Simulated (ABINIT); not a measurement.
```yaml
crystal:
  lattice:
    - [6.04929, 0.00000, 0.00000]
    - [0.00000, 6.04929, 0.00000]
    - [0.00000, 0.00000, 6.04929]
  atoms:
    - { symbol: Ba, position: [0.00000, 0.50000, 0.50000] }
    - { symbol: Ba, position: [0.50000, 0.00000, 0.50000] }
    - { symbol: Ba, position: [0.50000, 0.50000, 0.00000] }
    - { symbol: P, position: [0.00000, 0.00000, 0.00000] }
    - { symbol: P, position: [0.50000, 0.50000, 0.50000] }
```

Level of theory: PBEsol, norm-conserving pseudopotentials (PseudoDojo nc-sr-04 PBEsol standard) (plane waves; ABINIT 10.0.3).

The set-up and first iterations of an ABINIT log for Ba3P2 (Pm-3m, 5 atoms in the cell):

```
 DATASET    1 : space group Pm -3 m (#221); Bravais cP (primitive cubic)

 DATASET    2 : space group Pm -3 m (#221); Bravais cP (primitive cubic)

 -outvars: echo values of preprocessed input variables --------
            acell      1.1431501398E+01  1.1431501398E+01  1.1431501398E+01 Bohr
             ecut      2.80000000E+01 Hartree
           getden1          0
           getden2          1
             iscf1          7
             iscf2         -2
              ixc     -116133
           jdtset        1    2
           kptopt1          1
           kptopt2         -5
         kptrlatt        3    0    0      0    3    0      0    0    3
          kptrlen1     3.42945042E+01
          kptrlen2     3.00000000E+01
            natom           5
            nband1         27
            nband2         31
           nbdbuf1          0
           nbdbuf2          2
           ndtset           2
           ndivsm1          0
   [... lines left out ...]
                       5.0000000000E-01  0.0000000000E+00  5.0000000000E-01
                       5.0000000000E-01  5.0000000000E-01  0.0000000000E+00
                       0.0000000000E+00  0.0000000000E+00  0.0000000000E+00
                       5.0000000000E-01  5.0000000000E-01  5.0000000000E-01
            znucl       56.00000   15.00000

== DATASET  1 ==================================================================

 Real(R)+Recip(G) space primitive vectors, cartesian coordinates (Bohr,Bohr^-1):
 R(1)= 11.4315014  0.0000000  0.0000000  G(1)=  0.0874776  0.0000000  0.0000000
 R(2)=  0.0000000 11.4315014  0.0000000  G(2)=  0.0000000  0.0874776  0.0000000
 R(3)=  0.0000000  0.0000000 11.4315014  G(3)=  0.0000000  0.0000000  0.0874776
 Unit cell volume ucvol=  1.4938597E+03 bohr^3
 Angles (23,13,12)=  9.00000000E+01  9.00000000E+01  9.00000000E+01 degrees

 getcut: wavevector=  0.0000  0.0000  0.0000  ngfft=  60  60  60
         ecut(hartree)=     28.000   => boxcut(ratio)=   2.20345

12 -116133 3 -1 1938                          pspcod,pspxc,lmax,lloc,mmax
     nproj     2     2     2     2

12 -116133 2 -1 1298                          pspcod,pspxc,lmax,lloc,mmax
     nproj     2     2     2     0

   3.29245200E+03                                ecore*ucvol(ha*bohr**3)

_setup2: Arith. and geom. avg. npw (full set) are   10573.963   10573.947
--- !BeginCycle
solver: {iscf: 7, nstep: 80, nline: 4, wfoptalg: 0, }
tolerances: {toldfe: 1.00E-09, }
...

     iter   Etot(hartree)      deltaE(h)  residm     vres2
 ETOT  1  -97.771961522875    -9.777E+01 2.043E-02 1.131E+03
 ETOT  2  -97.885748910031    -1.138E-01 3.259E-03 5.707E+02
 ETOT  3  -97.941514472040    -5.577E-02 7.431E-04 4.069E+01
 ETOT  4  -97.947371610210    -5.857E-03 1.550E-03 1.277E+01
 ETOT  5  -97.948076163287    -7.046E-04 3.399E-04 9.171E-01
```

### Question
How does the run end?

### Answer
The self-consistent stage converges in 14 steps. The band-structure stage that follows stops at its limit of 80 iterations with a largest residual of 1.032E-11, about ten times the threshold of 1E-12. So the run counts as not converged, though its total energy is converged and the bands miss only a very tight threshold. The log goes on:

```
   [... 5 lines left out ...]
 ETOT 11  -97.948155766321    -1.078E-08 9.120E-06 3.457E-05
 ETOT 12  -97.948155772495    -6.174E-09 6.037E-06 3.317E-08
 ETOT 13  -97.948155772874    -3.786E-10 2.432E-06 2.496E-06
 ETOT 14  -97.948155773275    -4.009E-10 2.321E-06 4.353E-08
 At SCF step   14, etot is converged :
  for the second time, diff in etot=  4.009E-10 < toldfe=  1.000E-09

 Cartesian components of stress tensor (hartree/bohr^3)
  sigma(1 1)=  4.97180937E-05  sigma(3 2)=  0.00000000E+00
  sigma(2 2)=  4.97180937E-05  sigma(3 1)=  0.00000000E+00
  sigma(3 3)=  4.97180937E-05  sigma(2 1)=  0.00000000E+00

 ----iterations are completed or convergence reached----

 reduced coordinates (array xred) for    5 atoms
       0.000000000000      0.500000000000      0.500000000000
       0.500000000000      0.000000000000      0.500000000000
       0.500000000000      0.500000000000      0.000000000000
       0.000000000000      0.000000000000      0.000000000000
       0.500000000000      0.500000000000      0.500000000000
 cartesian forces (eV/Angstrom) at end:
    1     -0.00000000000000    -0.00000000000000    -0.00000000000000
    2     -0.00000000000000    -0.00000000000000    -0.00000000000000
   [... lines left out ...]
 Fermi (or HOMO) energy (hartree) =   0.14690   Average Vxc (hartree)=  -0.29382
total_energy        : -9.79481557732750E+01
-Cartesian components of stress tensor (GPa)         [Pressure= -1.4628E+00 GPa]
 Unit cell volume ucvol=  1.4938597E+03 bohr^3
 scprqt:  WARNING -
   [... lines left out ...]
  maximum residual=  1.032E-11 exceeds tolwfr=  1.000E-12

 ----iterations are completed or convergence reached----

 reduced coordinates (array xred) for    5 atoms
       0.000000000000      0.500000000000      0.500000000000
       0.500000000000      0.000000000000      0.500000000000
       0.500000000000      0.500000000000      0.000000000000
       0.000000000000      0.000000000000      0.000000000000
       0.500000000000      0.500000000000      0.500000000000

 Calculation completed.
```

The starting cell comes from a database of computed structures (which also holds hypothetical and non-ambient phases and stackings), without a prior relaxation at this level.

The run was DFT, PBEsol, plane waves, norm-conserving pseudopotentials (PseudoDojo nc-sr-04 PBEsol standard). Main settings of its input:

| setting | value |
|---|---|
| pseudos | [Ba.upf, P.upf] |
| ecut | 28 Ha |
| ixc | -116133 |
| occopt | 7 |
| tsmear | 0.2 eV |
| ngkpt | 3 3 3 |
| nshiftk | 1 |
| shiftk | 0 0 0 |
| potentials | PseudoDojo nc-sr-04 PBEsol standard |
| nband | 27 |
| kptopt | 1 |
| nstep | 80 |
